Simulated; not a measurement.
Start of a relaxation of (MgS)7/(CuI)7 zinc blende (110) superlattice on CuI (MgS held in this type, which need not be the stable form):

```xyz
28
Lattice="4.2992 0.0000 0.0000 0.0000 6.0800 0.0000 0.0000 0.0000 28.4957" Properties=species:S:1:pos:R:3 pbc="T T T"
Mg     0.0000     0.0000     0.0000
S      2.1496     1.5200     0.0000
Mg     2.1496     3.0400     1.9212
S      0.0000     4.5600     1.9212
Mg     0.0000     0.0000     3.8424
S      2.1496     1.5200     3.8424
Mg     2.1496     3.0400     5.7636
S      0.0000     4.5600     5.7636
Mg     0.0000     0.0000     7.6848
S      2.1496     1.5200     7.6848
Mg     2.1496     3.0400     9.6060
S      0.0000     4.5600     9.6060
Mg     0.0000     0.0000    11.5273
S      2.1496     1.5200    11.5273
Cu     2.1496     3.0400    13.5627
I      0.0000     4.5600    13.5627
Cu     0.0000     0.0000    15.7123
I      2.1496     1.5200    15.7123
Cu     2.1496     3.0400    17.8619
I      0.0000     4.5600    17.8619
Cu     0.0000     0.0000    20.0115
I      2.1496     1.5200    20.0115
Cu     2.1496     3.0400    22.1611
I      0.0000     4.5600    22.1611
Cu     0.0000     0.0000    24.3107
I      2.1496     1.5200    24.3107
Cu     2.1496     3.0400    26.4603
I      0.0000     4.5600    26.4603
```

All values below come from PBE (plane waves to 420 eV, PAW). No spin–orbit coupling. Its k-point mesh 6×4×1, Fermi–Dirac width 0.01 eV.

Held fixed: cell quantities a, b, angles; free forces relaxed under 0.02 eV/Å.

Question: What does it relax into, and how much energy is released?

Answer: The energy falls by 1.076 eV, and the end has space group Pmm2, which the start had and the run cannot lower.

```xyz
28
Lattice="4.2992 0.0000 0.0000 0.0000 6.0800 0.0000 0.0000 0.0000 28.5142" Properties=species:S:1:pos:R:3 pbc="T T T"
Mg     0.0000     0.2116     0.0992
S      2.1496     1.5022     0.0345
Mg     2.1496     3.1739     1.8884
S      0.0000     4.5956     1.9190
Mg     0.0000     0.1264     3.8490
S      2.1496     1.5677     3.8342
Mg     2.1496     3.1609     5.7674
S      0.0000     4.6016     5.7674
Mg     0.0000     0.1264     7.6858
S      2.1496     1.5677     7.7006
Mg     2.1496     3.1739     9.6463
S      0.0000     4.5956     9.6158
Mg     0.0000     0.2116    11.4355
S      2.1496     1.5022    11.5002
Cu     2.1496     2.7770    13.3415
I      0.0000     4.4417    13.6432
Cu     0.0000    -0.0389    15.7535
I      2.1496     1.4755    15.7024
Cu     2.1496     2.9841    17.8611
I      0.0000     4.5067    17.8852
Cu     0.0000    -0.0436    20.0245
I      2.1496     1.4740    20.0245
Cu     2.1496     2.9841    22.1879
I      0.0000     4.5067    22.1637
Cu     0.0000    -0.0389    24.2955
I      2.1496     1.4755    24.3466
Cu     2.1496     2.7770    26.7075
I      0.0000     4.4417    26.4058
```
